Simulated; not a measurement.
CsCl-type TiOs was calculated with rVV10 (plane waves, PAW).

Numerical settings: plane-wave cutoff 500 eV, no spin polarisation, scalar-relativistic PAW data made under PBE.

Computed at the level's own relaxed cell.

Question: Give the computed volume per atom and equilibrium lattice constant a.

Answer: 
volume per atom: 15.08 Å³/atom
equilibrium lattice constant a: 3.113 Å

Spin–orbit coupling is not included.

Computed values are for the static lattice.
